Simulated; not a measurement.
Defect: La vacancy in LaNbO4 (C2/c), charge state -3. Level of theory: PBE, PAW (plane waves to 420 eV).

Settings: 96 host sites, the relaxed PBE lattice, the Γ point alone, smearing 0.01 eV, spin-restricted, no image-charge correction. Static, classical nuclei. Spin-orbit coupling is left out. The charge state is imposed; whether it is stable for some Fermi level was not computed. Forms of the defect that were not tried may lie lower.

Barriers: single points on a 2×2×2 k-point mesh shifted by half a step at the bands' geometries.

The step: a nearby La atom hops onto the vacant site. Atoms about the jump, Cartesian Å from the middle of the jump, before and after:

| atom | x0 | y0 | z0 | x1 | y1 | z1 |
|---|---|---|---|---|---|---|
| La1 | -0.92 | -1.39 | -0.88 | 0.92 | 1.39 | 0.88 |
| O2 | 1.37 | -0.57 | -0.86 | 1.48 | -0.33 | -0.71 |
| O3 | -1.48 | 0.33 | 0.71 | -1.37 | 0.57 | 0.86 |
| O4 | -0.70 | 0.48 | -2.51 | -0.63 | 0.57 | -2.73 |
| O5 | 0.63 | -0.57 | 2.73 | 0.70 | -0.48 | 2.51 |
| O6 | 1.19 | 2.62 | -1.55 | 1.21 | 2.51 | -1.34 |
| O7 | -1.21 | -2.51 | 1.34 | -1.19 | -2.62 | 1.55 |

### Question
Predict the transition state.

### Answer

```json
[
 {"atom": "La1", "x": "-0.01", "y": "0.00", "z": "-0.02"},
 {"atom": "O2", "x": "1.79", "y": "-0.78", "z": "-1.03"},
 {"atom": "O3", "x": "-1.79", "y": "0.77", "z": "1.04"},
 {"atom": "O4", "x": "-0.53", "y": "0.53", "z": "-2.40"},
 {"atom": "O5", "x": "0.53", "y": "-0.53", "z": "2.37"},
 {"atom": "O6", "x": "1.25", "y": "2.28", "z": "-1.25"},
 {"atom": "O7", "x": "-1.27", "y": "-2.29", "z": "1.25"}
]
```
It lies 2.11 eV above the start and 2.11 eV above the end. The check of the saddle point's order was inconclusive, and it lies on a symmetry element of the cell, where a band can be held.
